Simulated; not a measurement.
Consider this model of amorphous Si30N40.

```xyz
70
Lattice="9.4612 -0.1568 -0.0776 -0.1568 9.4746 -0.2493 -0.0776 -0.2493 9.5044" Properties=species:S:1:pos:R:3 pbc="T T T"
Si     3.3122     8.8929     7.2842
Si     8.9552     7.3029     1.0529
Si     8.1957     5.1495     2.2825
Si     3.0950     2.4512     6.9314
Si     7.2535     2.0639     1.7108
Si     1.0640     7.6095     8.2477
Si     1.5115     7.0169     2.5913
Si     9.2039     1.3013     4.0459
Si     1.7964     4.7106     7.1575
Si     1.8416     6.1073     5.0946
Si     6.0573     0.4911     3.0766
Si     3.9825     9.3133     0.5024
Si     8.7467     0.1891     9.3216
Si     6.0688     3.5500     6.7367
Si     1.2562     9.2878     5.2003
Si     6.0021     1.1905     8.4778
Si     9.3350     2.7232     0.2823
Si     4.1725     1.5585     4.9956
Si     8.7607     4.1003     5.0766
Si     2.9797     6.5485    -0.0612
Si     4.4977     6.1732     6.9692
Si     5.9735     7.2800     2.5520
Si     1.5160     0.5105     2.1534
Si     3.9526     2.3834     2.1771
Si     4.2951     3.8747     9.1473
Si     6.2913     5.8437     4.5890
Si     1.9113     3.4072     4.3587
Si     8.2487     1.4605     6.7093
Si     3.6718     5.2441     2.5641
Si     5.8249     8.7593     5.5789
N      1.2632     0.7193     3.8177
N      1.4068     5.8884     8.5554
N      2.8207     3.4005     8.3260
N      2.8380     7.9951     9.0194
N      7.7560     1.0311     3.0657
N      4.6398     7.8984     6.5803
N      0.3977     1.4313     1.1373
N      5.2462     8.6746     1.7761
N      9.0775     1.6447     8.2600
N      9.2352     0.5691     5.6336
N      5.8361     5.2650     6.2054
N      7.3731     6.6862     1.6665
N      5.1586     5.8611     3.2042
N      7.6787     4.9431     3.9651
N      4.3626     5.6108     8.7283
N      6.7974     0.4908     7.0318
N      7.2239     1.0196     0.2841
N      5.7739     3.0483     8.4829
N      4.7013     2.6332     6.2049
N      5.6075     1.9638     2.2395
N      0.2262     6.0135     1.9090
N      2.9554     6.5328     1.6660
N      7.7003     3.0845     6.1523
N      0.1677     3.1642     4.0690
N      6.4969     7.6028     4.4122
N      0.4658     5.3358     5.9244
N      3.0226     0.7611     6.1479
N      8.9524     7.9421     8.8962
N      3.3540     2.5265     3.7898
N      0.8650     8.3617     1.6916
N      3.1272     0.9285     1.6312
N      8.1619     3.5641     1.3130
N      5.3250     0.3853     4.6096
N      1.5677     8.5181     6.8906
N      2.9534     5.8009     6.3739
N      2.3609     5.0134     3.7466
N      4.4988     0.3947     8.7524
N      1.6119     7.6091     4.2880
N      1.9174     3.2697     6.0675
N      3.9339     3.9284     1.3875
```

Method: PBE, scalar-relativistic without spin-orbit coupling (plane waves to 420 eV, PAW).

It comes from a melt-quench run on a machine-learned potential (CHGNet), relaxed afterwards by DFT. N atoms were pushed apart under 1.9 Å during the dynamics, to hinder bonds among them. The hot cell started wider than the set density and was brought back towards it in steps. It is the lowest in DFT energy of 2 quenches. It is a model cell: composition and starting density were chosen by hand, and all elements were melted together. No dispersion term was used. A short ab initio anneal came between quench and relaxation. Its density started from a set value of 2.74 and ended at 2.74 g/cm³. The simulated quench (nominally 150 K/ps over its main leg) is rapid and tends to freeze in more defects than a deposited or slowly cooled glass has. A cell of this size samples the disorder only roughly. The volume was held where the preparation left it and the shape relaxed, at a PBE pressure of -5.6 GPa (tension). Stress components on the final sampling reach 5.7 GPa.

Neighbours within Si-Si 2.60 Å, Si-N 2.16 Å, N-N 1.70 Å count as bonded. Two cations that share two anions don't count as bonded, nor two that share one unless they lie closer than Si-Si 2.38 Å.

Problem. Give the coordination numbers, mean bond lengths and angles.

Solution. 
| Quantity | Value |
|---|---|
| Mean coordination of Si by anions | 4.07 (1 with 3, 26 with 4, 3 with 5) |
| Mean coordination of N | 3.05 (38 with 3, 2 with 4) |
| Mean Si-N bond | 1.789 Å (spread 0.069 Å, 122 counted) |
| Bond angle at Si | mean 108.8°, spread 15.1° |
| Bond angle at N | mean 116.0°, spread 17.1° |

Problem. Which atoms depart from the most common coordination of their element?

Solution. Si1 has 5 (N36 1.80 Å, N64 1.83 Å, N67 1.87 Å, N57 1.98 Å, N34 2.01 Å); Si9 has 5 (N65 1.77 Å, N69 1.81 Å, N32 1.87 Å, N56 1.92 Å, N33 2.03 Å); Si15 has 5 (N31 1.87 Å, N64 1.88 Å, N40 1.89 Å, N68 1.94 Å, N57 1.99 Å); Si17 has 3 (N37 1.73 Å, N39 1.75 Å, N62 1.77 Å); N34 has 4 (Si20 1.75 Å, Si12 1.80 Å, Si6 1.97 Å, Si1 2.01 Å); N57 has 4 (Si18 1.81 Å, Si4 1.86 Å, Si1 1.98 Å, Si15 1.99 Å).

Problem. List the pairs of like atoms that count as bonded by the rules above.

Solution. There are none by these rules.

Problem. What Bader charges do the atoms carry, from a run on the zone centre alone?

Solution. Means (range): Si +3.04 e (+2.72 to +3.14), N -2.28 e (-2.34 to -2.20).
```
atom  charge (e)
----  ----------
Si1        +3.00
Si2        +2.96
Si3        +3.04
Si4        +3.02
Si5        +3.05
Si6        +2.98
Si7        +3.06
Si8        +3.08
Si9        +3.01
Si10       +3.07
Si11       +3.07
Si12       +3.03
Si13       +3.00
Si14       +3.05
Si15       +3.00
Si16       +3.04
Si17       +2.72
Si18       +3.10
Si19       +3.07
Si20       +3.07
Si21       +3.07
Si22       +3.01
Si23       +3.14
Si24       +3.12
Si25       +3.04
Si26       +3.06
Si27       +3.08
Si28       +3.08
Si29       +3.10
Si30       +3.04
N31        -2.30
N32        -2.23
N33        -2.20
N34        -2.31
N35        -2.29
N36        -2.29
N37        -2.24
N38        -2.27
N39        -2.23
N40        -2.28
N41        -2.29
N42        -2.23
N43        -2.31
N44        -2.30
N45        -2.28
N46        -2.26
N47        -2.29
N48        -2.24
N49        -2.33
N50        -2.33
N51        -2.28
N52        -2.33
N53        -2.28
N54        -2.31
N55        -2.22
N56        -2.24
N57        -2.26
N58        -2.24
N59        -2.32
N60        -2.31
N61        -2.33
N62        -2.22
N63        -2.34
N64        -2.22
N65        -2.33
N66        -2.30
N67        -2.27
N68        -2.25
N69        -2.31
N70        -2.31
```
